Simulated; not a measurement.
Results of PBEsol (PAW) for BaTiO3 (P6₃/mmc, No. 194, 30 atoms in the cell; start mp-5933).

Run with plane-wave cutoff 520 eV, 6×6×2 k mesh (along the axes of the cell as run), Fermi–Dirac smearing 0.01 eV, no spin polarisation, scalar-relativistic PAW data made under PBE.

Cell (relaxed at this level):

```yaml
crystal:
  lattice:
    - [5.68685, 0.00000, 0.00000]
    - [-2.84343, 4.92496, 0.00000]
    - [0.00000, 0.00000, 13.87664]
  atoms:
    - { symbol: Ba, position: [0.66667, 0.33333, 0.90262] }
    - { symbol: Ba, position: [0.33333, 0.66667, 0.09738] }
    - { symbol: Ba, position: [0.33333, 0.66667, 0.40262] }
    - { symbol: Ba, position: [0.66667, 0.33333, 0.59738] }
    - { symbol: Ba, position: [0.00000, 0.00000, 0.25000] }
    - { symbol: Ba, position: [0.00000, 0.00000, 0.75000] }
    - { symbol: Ti, position: [0.66667, 0.33333, 0.15374] }
    - { symbol: Ti, position: [0.33333, 0.66667, 0.84626] }
    - { symbol: Ti, position: [0.33333, 0.66667, 0.65374] }
    - { symbol: Ti, position: [0.66667, 0.33333, 0.34626] }
    - { symbol: Ti, position: [0.00000, 0.00000, 0.00000] }
    - { symbol: Ti, position: [0.00000, 0.00000, 0.50000] }
    - { symbol: O, position: [0.16517, 0.33034, 0.91928] }
    - { symbol: O, position: [0.83483, 0.66966, 0.08072] }
    - { symbol: O, position: [0.83483, 0.16517, 0.41928] }
    - { symbol: O, position: [0.16517, 0.83483, 0.58072] }
    - { symbol: O, position: [0.66966, 0.83483, 0.91928] }
    - { symbol: O, position: [0.33034, 0.16517, 0.08072] }
    - { symbol: O, position: [0.83483, 0.66966, 0.41928] }
    - { symbol: O, position: [0.16517, 0.33034, 0.58072] }
    - { symbol: O, position: [0.16517, 0.83483, 0.91928] }
    - { symbol: O, position: [0.83483, 0.16517, 0.08072] }
    - { symbol: O, position: [0.33034, 0.16517, 0.41928] }
    - { symbol: O, position: [0.66966, 0.83483, 0.58072] }
    - { symbol: O, position: [0.03295, 0.51648, 0.75000] }
    - { symbol: O, position: [0.96705, 0.48352, 0.25000] }
    - { symbol: O, position: [0.51648, 0.03295, 0.25000] }
    - { symbol: O, position: [0.48352, 0.96705, 0.75000] }
    - { symbol: O, position: [0.48352, 0.51648, 0.75000] }
    - { symbol: O, position: [0.51648, 0.48352, 0.25000] }
```

Task: Estimate the band gap that the calculation returns.

Result: 
- band gap: 1.84 eV (on the SCF k mesh)

Note: the relaxation could not lower the start's symmetry, so the cell can be a saddle point above a distorted one.

Spin–orbit coupling is not included.

Static lattice: no zero-point or thermal effects.

The result took very roughly 7 core-minutes.

A start named mp-… is a Materials Project structure, which need not be a measured phase.
